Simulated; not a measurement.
Spinel ZnAl₂O₄ was calculated with PBE-D3(BJ) (PAW).

The input as run:

Input:
```yaml
crystal:
  lattice:
    - [0.0, 4.0856638002, 4.0856638002]
    - [4.0856638002, 0.0, 4.0856638002]
    - [4.0856638002, 4.0856638002, 0.0]
  atoms:
    - { symbol: Al, position: [0.625, 0.125, 0.625] }
    - { symbol: Al, position: [0.125, 0.625, 0.625] }
    - { symbol: Al, position: [0.625, 0.625, 0.125] }
    - { symbol: Al, position: [0.625, 0.625, 0.625] }
    - { symbol: Zn, position: [0.0, 0.0, 0.0] }
    - { symbol: Zn, position: [0.25, 0.25, 0.25] }
    - { symbol: O, position: [0.3890938186, 0.8327185441, 0.3890938186] }
    - { symbol: O, position: [0.4172814559, 0.8609061814, 0.8609061814] }
    - { symbol: O, position: [0.3890938186, 0.3890938186, 0.8327185441] }
    - { symbol: O, position: [0.8609061814, 0.4172814559, 0.8609061814] }
    - { symbol: O, position: [0.3890938186, 0.3890938186, 0.3890938186] }
    - { symbol: O, position: [0.8609061814, 0.8609061814, 0.8609061814] }
    - { symbol: O, position: [0.8327185441, 0.3890938186, 0.3890938186] }
    - { symbol: O, position: [0.8609061814, 0.8609061814, 0.4172814559] }
basis:
  ecutwfc: 520
  ecutrho_ratio: 4
  xc_grid: 2
kpoints:
  mp_grid: { grid: [8, 8, 8] }
hamiltonian:
  xc: pbe
  dispersion: d3bj
  pseudopotentials: { kind: paw }
scf:
  occupations: { method: fermi_dirac, width: 0.01 }
output:
  forces: true
  stress: true
  eigenvalues: true
relax:
  f_tol: 0.004
  escape_saddle: false
  max_steps: 80
```

Output (set-up and result lines):

```
WARN output.stress: scf.convergence.dr2_threshold = 1.6e-8 eV (the default of a walk held to its f_tol) is looser than the 1.4e-9 eV advised for a printed …
Relaxation: its limit of steps is 80 (relax.max_steps)
Crystal: 14 atoms, lattice volume = 136.401 Å³
Basis set: ecut = 520 eV, 3695 PW (Γ), exchange–correlation on 90×90×90 points (8 copies of the dense FFT grid, shifted against one another)
Bands: 56, of which v1, the nominal top of the filled ones, is band 42 counted from 1 (41 counted from 0)
Symmetry: 48 space group operations
Space group: Fd-3m (ITA 227), of the structure as read, at distance tolerance 5.1e-5 Å
k-points: 29 of 512
Functional: x = pbe(κ = 0.804, μ = 0.2195149727645171), c = pbe(β = 0.06672455060314922)
SCF iter   1: F=—  HF=-13347.378225 eV  |F-HF|=—  |Δ(HF+E_count)|=         —  Δρ=1.39e-3  dr2=5.39e-4
SCF iter   2: F=—  HF=-13347.380028 eV  |F-HF|=—  |Δ(HF+E_count)|=   1.80e-3  Δρ=8.52e-4  dr2=4.12e-4
  ...
SCF 1 converged in 6 iterations: F = -13347.380529 eV  dr2 = 3.23e-7
Crystal: 14 atoms, lattice volume = 136.401 Å³
Initial density: handed on by an earlier stage of this run
  ...
SCF iter   5: F=-13347.381471 eV  HF=-13347.381471 eV  |F-HF|=2.63e-9  |Δ(HF+E_count)|=   4.53e-9  Δρ=2.71e-6  dr2=6.00e-9
SCF 3 converged in 5 iterations: F = -13347.381471 eV  dr2 = 6.00e-9
relax step   3: F+E_penalty+E_count = -13347.38147142 eV  Δ(F+E_penalty+E_count) = -1.641e-4 eV  max|allowed force component| = 1.737e-5 eV/Å  Δτ_max = 0.0011 Å  (5 SCF iters, accepted)
SCF converged after 5 iterations
Free energy (F): -13347.381471 eV
Internal energy: -13347.381471 eV  (E = F + TS)
E sigma→0 (E₀):  -13347.381471 eV
Fermi energy:    9.051569 eV
--- Forces (eV/Å), atoms counted from 1 ---
  atom   1  Al     0.00000000     0.00000000     0.00000000
  atom   2  Al     0.00000000     0.00000000    -0.00000000
  atom   3  Al     0.00000000     0.00000000     0.00000000
  atom   4  Al     0.00000000     0.00000000    -0.00000000
  atom   5  Zn     0.00000000    -0.00000000     0.00000000
  atom   6  Zn     0.00000000    -0.00000000    -0.00000000
  atom   7  O     -0.00001737     0.00001737    -0.00001737
  atom   8  O     -0.00001737     0.00001737     0.00001737
  atom   9  O     -0.00001737    -0.00001737     0.00001737
  atom  10  O      0.00001737    -0.00001737     0.00001737
  atom  11  O      0.00001737     0.00001737     0.00001737
  atom  12  O     -0.00001737    -0.00001737    -0.00001737
  atom  13  O      0.00001737    -0.00001737    -0.00001737
  atom  14  O      0.00001737     0.00001737    -0.00001737
--- Stress (GPa, compression-positive) ---
       -3.719997       0.000000      -0.000000
       -0.000000      -3.719997      -0.000000
       -0.000000       0.000000      -3.719997
  P = ⅓ Tr σ = -3.7200 GPa (-37.200 kbar)
```

The cell is one volume of an energy–volume scan, off the minimum.

The result took about 90 core-seconds (a rough figure).

The program is a code for electronic structure.
